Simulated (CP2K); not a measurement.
Band structure of a sheet of ZrSe2 (3 atoms in the cell).

```
CELL_PARAMETERS angstrom
      3.73673     0.00000     0.00000
     -1.86837     3.23611     0.00000
      0.00000     0.00000    17.09987
ATOMIC_POSITIONS crystal
  Zr 0.00000 0.00000 0.50000
  Se 0.33333 0.66667 0.59064
  Se 0.66667 0.33333 0.40936
```

Computed with PBE, GPW, DZVP-MOLOPT-SR-GTH basis, GTH-PBE potentials (GTH_POTENTIALS) (CP2K 2026.2).

Settings: CUTOFF = 500 Ry; REL_CUTOFF = 60 Ry; SMEAR/METHOD = GAUSSIAN; SIGMA = 0.136 eV; KPOINTS/SCHEME = MONKHORST-PACK 7 7 1; XC_FUNCTIONAL = PBE; Zr/BASIS_SET = DZVP-MOLOPT-SR-GTH; Zr/POTENTIAL = GTH-PBE-q12; Se/BASIS_SET = DZVP-MOLOPT-SR-GTH; Se/POTENTIAL = GTH-PBE-q6; METHOD = GPW; EPS_DEFAULT = 1e-11; EXTRAPOLATION = USE_GUESS; NGRIDS = 5.

The starting cell was generated: these elements placed on a structure prototype, without a prior relaxation; it need not be a known phase or ordering of this composition. Its lattice was rescaled in the plane by a random factor within 2.5 % of one. Values carry the incompleteness of an atom-centred basis.

Task: Predict the gap along the standard path and the places of the band edges.

Result: The gap along the path is 0.47 eV, from Γ to M; the smallest direct gap on it is 1.11 eV.

Levels in eV from the top of the valence band on the SCF mesh, bands 9 to 13:
| point | 9 | 10 | 11 | 12 | 13 |
|---|---|---|---|---|---|
| Γ | -2.70 | -1.19 | 0.00 | 0.00 | 1.11 |
| M | -2.68 | -2.61 | -1.55 | -1.10 | 0.47 |
| K | -3.59 | -2.21 | -2.21 | -2.05 | 1.91 |

Higher empty bands are left out: an atom-centred basis made for the valence describes them poorly.
